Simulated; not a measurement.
Take CdS in the zinc blende structure (space group F-43m, No. 216; a = 5.824 Å) as the base. Axes: x, y, z lie along the cube axes.

Computed with PBEsol, without spin-orbit coupling.

Strains are applied to the cell and any free atomic positions relax; under biaxial strain the out-of-plane vector relaxes too.

One change was made to it. Results:

| quantity | base | after |
|---|---|---|
| energy relative to the base (free energy F) | 0 meV/atom | +7.1 meV/atom |
| pressure | 0.00 GPa | -2.21 GPa |

Question: Name the change that was made.
A. isotropic strain +1.32 %
B. isotropic strain +0.87 %
C. biaxial strain −2.75 %, plane normal [110], relaxed out of plane

Answer: A, isotropic strain +1.32 %. For comparison, the energy relative to the base in the other runs: isotropic strain +0.87 % gives +3.1 meV/atom; biaxial strain −2.75 %, plane normal [110], relaxed out of plane gives +10 meV/atom.

No phonon test of stability was made.
